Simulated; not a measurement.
# FeB4 (space group Pnnm, No. 58; non-magnetic)

```xyz
10
Lattice="4.4651 0.0000 0.0000 0.0000 5.2606 0.0000 0.0000 0.0000 2.9887" Properties=species:S:1:pos:R:3 pbc="T T T"
Fe     2.2326     0.0000     0.0000
Fe     0.0000     2.6303     1.4944
B      0.7220     4.5952     1.4944
B      3.7432     0.6655     1.4944
B      2.9545     3.2958     0.0000
B      1.5106     1.9648     0.0000
B      3.3469     4.2743     1.4944
B      1.1182     0.9864     1.4944
B      1.1144     3.6167     0.0000
B      3.3507     1.6439     0.0000
```

Method: Kohn–Sham DFT with the PBEsol functional, run with PAW and 420 eV plane waves, spin-orbit coupling left out. Γ-centred 9×8×14 mesh, Fermi–Dirac width 0.05 eV.

| Item | Value |
|---|---|
| Volume per atom | 7.02 Å³ |
| Density | 4.69 g/cm³ |
| Band gap | zero |
| Total energy | -1012.133 eV/atom (σ→0; compares only within this code and set-up) |

Whether these cells are dynamically stable was not tested. Seeded moments were not kept for the base. The final runs are not spin-polarised.
